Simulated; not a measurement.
An input (PBE, without spin-orbit coupling):

Input:
```yaml
crystal:
  lattice:
    - [4.1274617902, 0, 0]
    - [0, 4.1274617902, 0]
    - [0, 0, 4.0036379365]
  atoms:
    - { symbol: K, position: [0, 0, 0] }
    - { symbol: Zn, position: [0.5, 0.5, 0.5] }
    - { symbol: F, position: [0.5, 0, 0.5] }
    - { symbol: F, position: [0, 0.5, 0.5] }
    - { symbol: F, position: [0.5, 0.5, 0] }
basis: { ecutwfc: 420, ecutrho_ratio: 4, xc_grid: 2, fft_grid_basis: typed }
kpoints: { mp_grid: { grid: [8, 8, 8] } }
hamiltonian:
  xc: pbe
  dispersion: none
  pseudopotentials: { kind: paw }
scf: { occupations: { method: fermi_dirac, width: 0.05 }, convergence: { dr2_threshold: 0.0000000005 } }
relax: { f_tol: 0.005, max_steps: 50 }
output: { forces: true, stress: true }
checkpoint: { write: state.ck, write_every: 1000 }
```

### Question
Which symmetry and how many k-points will the program report, and about how many plane waves at Γ?

### Answer
Space group P4/mmm (ITA 123) with 16 operations, k-points 75 of 512, and 1341 plane waves at Γ.

### Question
And the final pressure?

### Answer
2.40 GPa (compression positive).

The cells carry an imposed strain or load. No phonon test of stability was made. The cell was made from KZnF₃ in the cubic perovskite structure (space group Pm-3m, No. 221) by this change: uniaxial strain ε_zz = −3.00 %. Many cubic perovskites are stable only at high temperature; tilts and polar distortions were not tested.
